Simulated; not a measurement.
## Response to strain in CdSe

The parent structure is CdSe in the wurtzite structure (space group P6_3mc, No. 186; a = 4.383 Å, c = 7.154 Å).

Strains are applied to the cell and any free atomic positions relax.

Calculations: unnamed code, PBE, PAW, cutoff 420 eV, spin-orbit coupling left out.

Notes on the quantities. pressure: mean of the normal stresses, compression positive; energy relative to the base: free energy F.

```tsv
case	pressure	volume per atom	width of the top valence band	energy relative to the base	band gap
base	0.00 GPa	29.75 Å³	1.56 eV	0 meV/atom	0.54 eV
isotropic strain −3.00 %	5.05 GPa	27.16 Å³	1.83 eV	(withheld)	0.74 eV
isotropic strain −2.40 %	3.86 GPa	27.66 Å³	1.77 eV	+24 meV/atom	0.70 eV
isotropic strain −1.80 %	2.76 GPa	28.18 Å³	1.72 eV	+13 meV/atom	0.66 eV
isotropic strain −1.20 %	1.76 GPa	28.70 Å³	1.66 eV	(withheld)	0.62 eV
isotropic strain −0.60 %	0.84 GPa	29.22 Å³	1.61 eV	+1.4 meV/atom	0.58 eV
```

Problem. What belongs in the blanks?

Solution. 
- isotropic strain −3.00 %, energy relative to the base: +38 meV/atom
- isotropic strain −1.20 %, energy relative to the base: +5.6 meV/atom

Whether these cells are dynamically stable was not tested.
